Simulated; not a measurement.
**Convergence of several settings on graphite (C, C2/m, one layer of 2 atoms in the cell)**

```yaml
crystal:
  lattice:
    - [2.12094, -1.22460, 0.00000]
    - [2.12094, 1.22460, 0.00000]
    - [-1.37493, 0.00000, 3.49233]
  atoms:
    - { symbol: C, position: [0.83336, 0.83336, 0.00009] }
    - { symbol: C, position: [0.16664, 0.16664, 0.99991] }
```

Base method: LDA (PW92), default PAW files made with PBE (plane waves).

Base settings: basis.ecutwfc = 30.9 Ry; kpoints.mp_grid.grid = 12 12 7; hamiltonian.xc = lda; hamiltonian.pseudopotentials = {kind: paw} (the program's default PAW files); scf.occupations.method = fermi_dirac; scf.occupations.width = 0.0073 Ry.

The count of work is k-points × plane waves × bands × iterations; it is no time. Core times come from one kind of shared machine, to one figure; runs under 30 s give none.

**Zone-centre phonons against the mesh**

In this ladder: scf.occupations.method = fixed; scf.occupations.width = default; phonons.method = dfpt; phonons.dielectric = true; phonons.rigid_motions = translations.

Frequencies are those of the unrelaxed cell, without the LO-TO term of polar crystals. Graphite is a semimetal, so fixed occupations treat it as an insulator, and the result depends on how the mesh samples the region where its bands touch.

Only quantities that move along the ladder and can be compared are tabulated.

| kpoints.mp_grid.grid | highest zone-centre frequency (cm⁻¹) | core time / last (rough) |
|---|---|---|
| 4 4 3 | 1641.6 | 0.5 |
| 6 6 4 | 1515.1 | 0.3 |
| 10 10 6 | 1598.6 | 0.6 |
| 15 15 9 | 1590.8 | 0.8 |
| 18 18 11 | 1593.4 | 1 |

Coarsest kpoints.mp_grid.grid that holds the highest zone-centre frequency within 10 cm⁻¹ of the last step, with all finer ones: 10 10 6; the step before is off by 78 cm⁻¹.

**The dielectric constant against the mesh**

In this ladder: scf.occupations.method = fixed; scf.occupations.width = default; dielectric = true; dielectric.field_mesh = kpoints.

Only quantities that move along the ladder and can be compared are tabulated.

```csv
kpoints.mp_grid.grid,mean ε∞
4 4 3,5.887
6 6 4,54.760
10 10 6,12.883
15 15 9,43.921
18 18 11,3183.626
```

Coarsest kpoints.mp_grid.grid that holds the mean ε∞ within 0.5 : not settled: the last two steps still differ by 3100 , over half the tolerance, so the ladder does not show it.

No finer mesh would settle it: graphite is a semimetal, whose static electronic dielectric constant has no finite value in the plane of the layers. The finite numbers come from fixed occupations on a discrete mesh, and jump with how close its points fall to where the bands touch. None of them is a property of the material.

**The size of the supercell around a displaced atom**

On C (C2/m, 8 atoms in the cell), and larger cells.

Steps: 2 x 2 x 1 supercell, one C atom moved by 0.02 angstrom along z; 3 x 2 x 2 supercell, one C atom moved by 0.02 angstrom along z; and so on, with the mesh thinned in proportion.

Only quantities that move along the ladder and can be compared are tabulated.

| atoms | largest change of a force by the displacement (eV/Å) | count of work / last |
|---|---|---|
| 8 | 0.2960 | 0.13 |
| 24 | 0.2967 | 0.96 |
| 36 | 0.2958 | 1.0 |

Smallest size that holds the largest change of a force by the displacement within 0.0005 eV/Å: not settled: the last two steps still differ by 0.0008 eV/Å, over half the tolerance, so the ladder does not show it.

On the base run: the starting cell comes from a database of computed structures (which also holds hypothetical and non-ambient phases and stackings), without a prior relaxation at this level. Its lattice was rescaled by up to half a per cent.

Keys are those of the program.
